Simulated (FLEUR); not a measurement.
The end of a FLEUR log for Ag (Fm-3m, 1 atom in the cell) (DFT, PBE, all-electron FLAPW (FLEUR), scalar-relativistic valence):

```
      Welcome to FLEUR        (www.flapw.de)
      MaX-Release 8.1          (www.max-centre.eu)

 ========== k-point set info ==========
 Selected k-point list: default-1
 k-point list type: mesh
 6 x 6 x 6
 Number of k points: 16

 ------------Calculation Setup---------------------------
           1           2           4           8          16
 Number of basis functions:          137
 Instability in determination of fermi-level,
 doubled temperature broading to continue
 Instability in determination of fermi-level,
 doubled temperature broading to continue
 Instability in determination of fermi-level,
 doubled temperature broading to continue
 Instability in determination of fermi-level,
 doubled temperature broading to continue
 Instability in determination of fermi-level,
 doubled temperature broading to continue
 Instability in determination of fermi-level,
 doubled temperature broading to continue
 Instability in determination of fermi-level,
 doubled temperature broading to continue
 Instability in determination of fermi-level,
 doubled temperature broading to continue
 Instability in determination of fermi-level,
 doubled temperature broading to continue
 Instability in determination of fermi-level,
 doubled temperature broading to continue
 Instability in determination of fermi-level,
 doubled temperature broading to continue
 Instability in determination of fermi-level,
 doubled temperature broading to continue
 Instability in determination of fermi-level,
 doubled temperature broading to continue
 Instability in determination of fermi-level,
 doubled temperature broading to continue
 Instability in determination of fermi-level,
 doubled temperature broading to continue
 Instability in determination of fermi-level,
 doubled temperature broading to continue
 Instability in determination of fermi-level,
 doubled temperature broading to continue
 Instability in determination of fermi-level,
 doubled temperature broading to continue
 Instability in determination of fermi-level,
 doubled temperature broading to continue
 Instability in determination of fermi-level,
 doubled temperature broading to continue
 Instability in determination of fermi-level,
 doubled temperature broading to continue
**************FLEUR-Error*****************
Error message: Determination of fermi-level did not converge
Error occurred in subroutine: ef_newton
Hint: change temp. broad., set gauss = T, or use finer k mesh
Error from PE:0/1
 Last known location:
```

Main settings of its input:

| setting | value |
|---|---|
| Kmax | 3.9 1/bohr |
| GmaxXC | 11.7 1/bohr |
| xcFunctional | pbe |
| jspins | 1 |
| l_soc | F |
| mode | hist |
| fermiSmearingEnergy | 0.00183747 Htr |
| mesh (inpgen div1-3) | 6 6 6 |
| inpgen gamma flag | true |
| Gmax | 11.7 1/bohr |
| numbands | 0 |
| maxIterBroyd | 25 |

**Question.** What can be behind this stop?

**Answer.** The search for the Fermi level (ef_newton) failed, not the mixing of the density. With a narrow smearing on a coarse 6 x 6 x 6 mesh, few states lie near the Fermi level, so the electron count hardly responds to small shifts of it and a Newton search can go astray. Repeated doubling of the broadening didn't rescue it here. The code suggests another broadening, Gaussian smearing or a finer k mesh; more iterations or gentler mixing don't address this stop.

The starting cell has typed, rounded lattice constants, without a prior relaxation at this level. Its lattice was rescaled by up to half a per cent. Values depend on the basis (sphere radii, cutoffs, local orbitals), which need not be converged.
